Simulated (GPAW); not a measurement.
Input and output of a self-consistent single point for InSb (F-43m, 2 atoms in the cell) (GPAW).

Method: PBE, GPAW PAW datasets PBE (gpaw-data 1.0.1) (plane waves; GPAW).

The change in words: lattice scaled by 0.98. Reference geometry:
```
CELL_PARAMETERS angstrom
      0.00000     3.24000     3.24000
      3.24000     0.00000     3.24000
      3.24000     3.24000     0.00000
ATOMIC_POSITIONS crystal
  In 0.00000 0.00000 0.00000
  Sb 0.25000 0.25000 0.25000
```

Reference input (self-consistent single point, DFT PBE, plane waves, GPAW PAW datasets PBE (gpaw-data 1.0.1)): mode = pw; ecut = 550 eV; xc = PBE; kpts = 6 6 6; mesh shift (steps) = 0 0 0; occupations.name = fermi-dirac; occupations.width = 0.05 eV; nbands = -8; convergence.density = 1e-05 e/electron; convergence.bands = -6; symmetry.symmorphic = false; symmetry.tolerance = 0.0005. This run's input differs from it in these lines:

```diff
@@ -5,5 +5,5 @@
 atoms = Atoms(['In', 'Sb'],
-              cell=[[0.000000, 3.240000, 3.240000],
-                    [3.240000, 0.000000, 3.240000],
-                    [3.240000, 3.240000, 0.000000]],
+              cell=[[0.000000, 3.175200, 3.175200],
+                    [3.175200, 0.000000, 3.175200],
+                    [3.175200, 3.175200, 0.000000]],
               scaled_positions=[[0.000000, 0.000000, 0.000000],
```

Log, with long lists cut:

```
     iter     time        total  log10-change:
                         energy   eigst   dens
iter:   1 --:--:--    -7.355664   +0.86
iter:   2 --:--:--    -7.367125   -0.11  -1.43
iter:   3 --:--:--    -7.341932   -1.06  -1.45
iter:   4 --:--:--    -7.328921   -2.31  -1.97
iter:   5 --:--:--    -7.298212   -2.28  -2.00
iter:   6 --:--:--    -7.295700   -4.05  -2.66
iter:   7 --:--:--    -7.296647c  -4.45  -2.78
iter:   8 --:--:--    -7.295368c  -3.60  -2.67
iter:   9 --:--:--    -7.295024c  -5.35  -3.28
iter:  10 --:--:--    -7.295037c  -6.66  -3.96
iter:  11 --:--:--    -7.295039c  -7.56c -3.88
iter:  12 --:--:--    -7.294985c  -6.02  -3.87
iter:  13 --:--:--    -7.294961c  -5.71  -4.06
iter:  14 --:--:--    -7.294961c  -6.58  -4.28
iter:  15 --:--:--    -7.294961c  -8.09c -4.86
iter:  16 --:--:--    -7.294963c  -7.00  -4.89
iter:  17 --:--:--    -7.294961c  -7.26  -4.69
iter:  18 --:--:--    -7.294962c  -7.81c -4.89
iter:  19 --:--:--    -7.294960c  -7.17  -4.82
iter:  20 --:--:--    -7.294960c  -8.27c -5.10c
Converged after 20 iterations.

Dipole moment: (-4.333099, -4.333099, -4.333099) |e|*Ang

Energy contributions relative to reference atoms: (reference = -336256.977908)

Kinetic:        +18.753226
Potential:      -16.949346
External:        +0.000000
XC:              -9.462362
Entropy (-ST):   -0.000688
Local:           +0.363866
SIC:             +0.000000
--------------------------
Free energy:     -7.295304
Extrapolated:    -7.294960

Showing only first 2 kpts
 Kpt  Band  Eigenvalues  Occupancy
  0    12      5.36884    1.82342
  0    13      5.36884    1.82341
  0    14      5.53640    0.53138
  0    15      8.31338    0.00000

  1    12      4.41348    2.00000
  1    13      4.41348    2.00000
  1    14      7.29718    0.00000
  1    15      7.87181    0.00000

Fermi level: 5.48557

Gap: 0.168 eV
Transition (v -> c):
  (s=0, k=0, n=13, [0.00, 0.00, 0.00]) -> (s=0, k=0, n=14, [0.00, 0.00, 0.00])
No difference between direct/indirect transitions
Energy (eV): -7.29496

Forces in eV/Ang:
  0 In   -0.00000    0.00000   -0.00000
  1 Sb    0.00000   -0.00000   -0.00000

Stress tensor:
    -0.037852     0.000000     0.000000
     0.000000    -0.037852     0.000000
     0.000000     0.000000    -0.037852
Stress (GPa, Voigt): [-6.0646 -6.0646 -6.0646  0.      0.      0.    ]
```

The run converged in 20 iterations. GPAW prints stress with tension positive. Against the reference run the free energy rises by 55.6 meV/atom and the pressure goes from 2.66 to 6.06 GPa.

The starting cell has typed, rounded lattice constants, without a prior relaxation at this level. For this run, on top of that: lattice scaled by 0.98. Spin-orbit coupling is off. With a pressure of about 6 GPa the cell is away from its equilibrium volume at this level. On this mesh the highest valence and lowest conduction levels lie 0.168 eV apart at Gamma, on either side of the Fermi level. Their partial occupations come from the 0.05 eV smearing, not from overlapping bands.
